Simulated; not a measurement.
# Formation energy of BaTiO3 (R3m) from the elements: levels of theory

Consider the formation energy of BaTiO3 (R3m) from the elements. Reaction: Ti (hcp) + Ba (bcc) + 3/2 O2 (gas) → BaTiO3 (R3m). Negative: the products are lower in energy. The value is per atom of the solid.

BaTiO3 (R3m), 5 atoms in the primitive rhombohedral cell; spin state with r2SCAN: run without spin. Conventional hexagonal cell, larger than the primitive one: a = 5.6798 Å, b = 5.6798 Å, c = 6.9949 Å, α = 90.00°, β = 90.00°, γ = 120.00°.

Method: PAW, neutral cells at 0 K with nuclei at rest, on structures from r2SCAN. The program runs with its default PAW set. Other levels take these structures. HSE06 runs on coarser k-point meshes, mended by the r2SCAN difference between the two meshes. Some cells are metallic or hold partly filled levels, where a hybrid on a coarse mesh is less sure. The lattices are those relaxed with r2SCAN, so at other levels the solids can be strained, which adds to the spread. A dispersion term (D3(BJ), or D4 for r2SCAN) was computed beside these levels and is taken off wherever the name lacks it. Spin-orbit coupling is left out.

```json
[
 {"Method": "LDA", "value (eV/atom)": "-3.51"},
 {"Method": "PBEsol", "value (eV/atom)": "…"},
 {"Method": "r2SCAN", "value (eV/atom)": "-3.41"},
 {"Method": "r2SCAN+D4", "value (eV/atom)": "…"},
 {"Method": "HSE06+D3(BJ)", "value (eV/atom)": "-3.36"}
]
```

Q: Fill in the missing entries.

A: 
- PBEsol, value (eV/atom): -3.23
- r2SCAN+D4, value (eV/atom): -3.47

The levels span 0.28 eV/atom, from LDA (-3.51) to PBEsol (-3.23).

Rough cost of one single point on BaTiO3 (R3m), against PBEsol's on the same shared machine and with each level's own mesh and cutoff: r2SCAN about 7 times, HSE06 about 6 times (HSE06 on a 5×5×5 mesh, the others on 8×8×8).
